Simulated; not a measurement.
# A computed series for WO3: response to strain

Start from WO$_{3}$ (space group P4/nmm, No. 129; a = 5.343 Å, c = 4.015 Å). Axes: x, y, z lie along a, b, c of the conventional cell.

Strains are applied to the cell and any free atomic positions relax; under stress the whole cell relaxes.

All numbers come from DFT with PBE, PAW potentials and a 420 eV plane-wave cutoff, no SOC.

Notes on the quantities. energy relative to the base: free energy F.

```csv
variant,band gap,volume per atom,energy relative to the base
base,0.62 eV,14.33 Å³,0 meV/atom
isotropic strain −2.67 %,0.67 eV,13.21 Å³,+51 meV/atom
isotropic strain +1.72 %,?,15.08 Å³,?
uniaxial strain ε_yy = −1.82 %,0.63 eV,14.07 Å³,+4.9 meV/atom
uniaxial strain ε_zz = +1.31 %,0.61 eV,14.52 Å³,+0.9 meV/atom
"uniaxial stress, 1 GPa tension along x",0.61 eV,14.34 Å³,+0.2 meV/atom
"uniaxial stress, 0.5 GPa tension along x",0.62 eV,14.33 Å³,+0.1 meV/atom
```

Q: Complete the table.

A: 
- isotropic strain +1.72 %, band gap: 0.57 eV
- isotropic strain +1.72 %, energy relative to the base: +18 meV/atom

With W present, leaving out spin-orbit coupling can change the band edges. Stability under load was not tested beyond the relaxation.
